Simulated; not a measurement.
The reference is Si in the diamond structure (space group Fd-3m, No. 227; a = 5.444 Å). Axes: x, y, z lie along the cube axes.

Computed with r2SCAN (PAW; 500 eV plane waves; without spin-orbit coupling).

Free-standing slabs (2 atom(s) a layer) normal to [110] with 15 Å of vacuum; in-plane cell held at bulk. The atoms were relaxed without spin polarisation and kept the symmetry of the cut, so the two atoms of a surface layer stayed at equal height and could not buckle.

The bulk crystal (base) was cut to a slab of 4 layers (after). Results:

```csv
quantity,base,after
band gap,0.78 eV,zero
shortest interatomic distance,4.455 bohr,4.283 bohr
excess energy per area of both faces (slab less bulk energy over the cell's area: twice a surface energy) (uncertain by up to 0.06 J/m²),–,3.8 J/m²
```

For comparison, the shortest interatomic distance in the other runs: 2 layers gives 4.217 bohr; 7 layers gives 4.265 bohr; 6 layers gives 4.259 bohr.

The excess energy carries the mismatch between the slab's and the bulk's meshes. Whether these cells are dynamically stable was not tested. The slab's zero gap belongs to this unbuckled surface without spin polarisation: buckling of the surface atoms can lower the energy and open a gap.
